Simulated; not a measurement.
Start from InN in the wurtzite structure (space group P6_3mc, No. 186; a = 3.537 Å, c = 5.714 Å).

Perturbation: Ga replaces 50.0 % of the In, ordered in a cell of 8 atoms (starting symmetry Pmn2_1) and fully relaxed.

The other end (x = 1) is GaN in the wurtzite structure (space group P6_3mc, No. 186): 11.37 Å³/atom, gap 1.88 eV.

Levels (PAW): PBEsol (420 eV, no spin-orbit coupling); PBEsol+SOC (420 eV, with spin-orbit coupling).

The geometry is relaxed with PBEsol.

PBEsol electron mass: 0.058 mₑ along a, 0.079 mₑ along b, 0.073 mₑ along c (at Γ)
PBEsol valence-band top at Γ: 0.00, -0.24, -0.25 eV
PBEsol pressure: 0.00 GPa
PBEsol width of the top valence band: 1.84 eV

Predict the electron mass, valence-band top at Γ, pressure and width of the top valence band from PBEsol+SOC.

The electron mass stays 0.058 mₑ along a, 0.079 mₑ along b, 0.073 mₑ along c (at Γ); the valence-band top at Γ (three highest Kramers pairs, from the VBM) is still 0.00, -0.24, -0.25 eV; the pressure goes from zero to -0.07 GPa; the width of the top valence band decreases by 0.03 eV (1.84 eV → 1.81 eV).

Single points use the geometry relaxed with PBEsol. The spin-orbit shifts are approximate. These are small ordered cells, not random alloys; other orderings at the same x differ. Masses are band curvatures over ±0.01 Å⁻¹ around the edge. No phonon test of stability was made. The runs without spin-orbit coupling are not spin-polarised. The zero or small gap of InN can change with the level of theory.
